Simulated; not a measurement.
Si (diamond structure), cut as [110] wire, round, centred on atom, 1.01 nm across, with its surface passivated by hydrogen; geometry relaxed with PBE. The relaxation kept the symmetry of its start, so a lower minimum of less symmetry isn't excluded. The period along the axis is held at the bulk value. With PBE the gap on the k-mesh of the run is 1.70 eV. k-points: Γ-centred 1×1×7 mesh; occupations: Fermi-Dirac, 0.020 eV; spin polarisation not allowed. Scalar-relativistic, no spin-orbit coupling.

Task: What gap does HSE06 run with an electronic-structure code give on the same geometry and mesh?

Result: 2.36 eV, wider by 0.67 eV.
